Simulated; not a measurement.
Take NbN in the rock salt structure (space group Fm-3m, No. 225; a = 4.422 Å; relaxed with 0.1 eV smearing) as the base. Axes: x, y, z lie along the cube axes.

(Cell as relaxed with PBE.)

Levels (PAW): PBE (420 eV, no spin-orbit coupling); r2SCAN (500 eV, scalar-relativistic without spin-orbit coupling).

Each level relaxes its own structure.

| base | PBE | r2SCAN |
|---|---|---|
| volume per atom | 10.81 Å³ | 10.73 Å³ |
| lattice parameter a | 4.422 Å | 4.412 Å |
| band gap | zero | zero |

Perturbation: biaxial strain −2.39 %, plane normal [001] (Cartesian); in-plane vectors clamped, the third vector and the atoms free.

| quantity | PBE | r2SCAN |
|---|---|---|
| mean in-plane stress (compression positive) | +20.1 GPa | +21.3 GPa |
| out-of-plane strain | +1.11 % | +1.07 % |
| energy relative to the base (free energy F) | +31 meV/atom | +32 meV/atom |

PBE's in-plane stress lies 1.2 GPa below r2SCAN's; PBE's out-of-plane strain lies 0.04 % above r2SCAN's; PBE's energy relative to the base lies 1.6 meV/atom below r2SCAN's. Neither level is exact; r2SCAN is the comparison here, not a measurement.

Each relaxation kept the symmetry of its starting cell; stability was not tested.
